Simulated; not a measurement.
Hf on the Ti site (Hf_Ti) in rock-salt TiC (start: the Ti site; 64-site cell, 4×4×4 shifted sampling), C-rich (Δμ(Ti) = -1.66 eV, Δμ(Hf) = -1.83 eV, bounded by HfC (Fm-3m); only phases computed here count, gases as isolated molecules at 0 K). Level of theory: PBE, PAW (plane waves to 420 eV). In charge state 0 (not spin-polarised) the formation energy is 0.48 eV. The crystal has 4.92 × 10^22 Ti sites per cm³.

Q: Estimate the equilibrium concentration at 1300 K in the dilute limit, leaving out vibrational entropy and degeneracy.

A: kT = 0.1120 eV; c = N exp(−E_f / kT) = 4.92 × 10^22 × exp(−4.3) ≈ 7 × 10^20 cm^-3. An error of 0.2 eV in E_f moves this by a factor of 6.
